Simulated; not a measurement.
We consider L1₂ (Cu3Au-type) Pt₃Ti, described by PBEsol (PAW).

Run with plane-wave cutoff 520 eV, 16×16×16 k mesh, Fermi–Dirac smearing of 0.032 eV (set automatically), no spin polarisation, scalar-relativistic PAW data made under PBE.

Computed at the level's own relaxed cell.

Elastic tensor (GPa, Voigt notation, ions relaxed):

```
  388.7   204.4   204.4     0.0     0.0     0.0
  204.4   388.7   204.4     0.0     0.0     0.0
  204.4   204.4   388.7     0.0     0.0     0.0
    0.0     0.0     0.0   156.0     0.0     0.0
    0.0     0.0     0.0     0.0   156.0     0.0
    0.0     0.0     0.0     0.0     0.0   156.0
```

Worked from these constants: the tetragonal shear constant is C′ = (C11 − C12)/2 = 92.1 GPa against C44 = 156.0 GPa, so the tetragonal shear is the softer. The Zener ratio C44/C′ is 1.69 (1 for an isotropic solid), and the Cauchy pressure C12 − C44 is 48.4 GPa. With C11 + 2C12 = 797.5 GPa all three Born conditions hold; they don't test modes at the zone boundary.

Spin–orbit coupling is not included.

The computed numbers hold no vibrational or temperature effects.

The program is a quantum-chemistry and plane-wave code.
